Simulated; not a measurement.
Take MgS in the rock salt structure (space group Fm-3m, No. 225; a = 5.2297 Å) as the base. Axes: x, y, z lie along the cube axes.

Structures relaxed with the program, PBE, PAW, cutoff 420 eV, no spin-orbit coupling.

Base:

Simulated powder pattern, Cu Kα1, λ = 1.54056 Å (kinematic, ideal powder, no thermal factors, no anomalous dispersion; the 14 strongest lines at most, above 2 %, up to 2θ = 90°):

| 2θ (°) | I/Imax (%) | hkl |
|---|---|---|
| 29.56 | 3.7 | (111) |
| 34.26 | 100 | (200) |
| 49.24 | 66 | (220) |
| 61.36 | 22 | (222) |
| 72.19 | 9.8 | (400) |
| 82.40 | 27 | (420) |

After one change:

Simulated powder pattern, Cu Kα1, λ = 1.54056 Å (kinematic, ideal powder, no thermal factors, no anomalous dispersion; the 14 strongest lines at most, above 2 %, up to 2θ = 90°):

| 2θ (°) | I/Imax (%) |
|---|---|
| 29.88 | 5.3 |
| 34.26 | 100 |
| 35.36 | 46 |
| 49.24 | 33 |
| 50.06 | 62 |
| 62.07 | 31 |
| 72.19 | 9.8 |
| 74.80 | 4.4 |
| 82.40 | 14 |
| 83.03 | 13 |
| 84.92 | 13 |

**Question.** Which change produced these results?
A. uniaxial strain ε_zz = −3.00 %
B. uniaxial strain ε_zz = +2.00 %
C. uniaxial strain ε_zz = −2.00 %
D. uniaxial strain ε_zz = −1.00 %

**Answer.** A, uniaxial strain ε_zz = −3.00 %. Its volume per atom is 17.34 Å³ against 17.88 Å³, and its space group is I4/mmm (No. 139).

No phonon test of stability was made.
